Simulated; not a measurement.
## What uniaxial strain ε_yy = −1.66 % does to ZrSe2

The reference is ZrSe$_{2}$ in the CdI2 type structure (space group P-3m1, No. 164; a = 3.735 Å, c = 6.032 Å; layered, stacked along the Cartesian z axis). Axes: x lies along a and z along c of the hexagonal cell.

Perturbation: the cell is compressed by 1.66 % along y with no lateral relaxation, atoms relaxed at fixed cell.

The values are results of PBE-D3(BJ), PAW, 420 eV (scalar-relativistic without spin-orbit coupling), not measurements. Settings: 14×14×8 k-points, 0.05 eV Fermi–Dirac smearing.

The volume per atom drops by 0.40 Å³ (24.29 Å³ → 23.89 Å³) and the space group becomes C2/m (No. 12) (base: P-3m1 (No. 164)). The shortest interatomic distance shrinks by 0.013 Å to 2.671 Å and the energy goes up by 2.4 meV/atom. The pressure (mean of the normal stresses, compression positive) goes from zero to 0.8 GPa and the band gap stays zero. The largest internal atomic displacement is 0.016 Å and the stress (xx, yy, zz, yz, xz, xy; compression positive) is (0.4, 1.9, 0.2, 0.1, 0.0, 0.0) GPa (rough).

Final structure:

```
ZrSe2
1.0
    3.73508     0.00000     0.00000
   -1.86754     3.18098     0.00000
    0.00000     0.00000     6.03154
Zr Se
1 2
Direct
  0.00000   0.00000   0.00000
  0.33473   0.66946   0.26730
  0.66527   0.33054   0.73270
```

Without a gap, meshes like the base's 14×14×8 leave anisotropic stresses uncertain by several tenths of a GPa, and small strain energies with them. Whether these cells are dynamically stable was not tested. All final runs are without spin polarisation. Gaps under 0.05 eV, about the width of the smearing, are given as zero. A zero or small gap of ZrSe2 can be the functional's error rather than a property of the material.
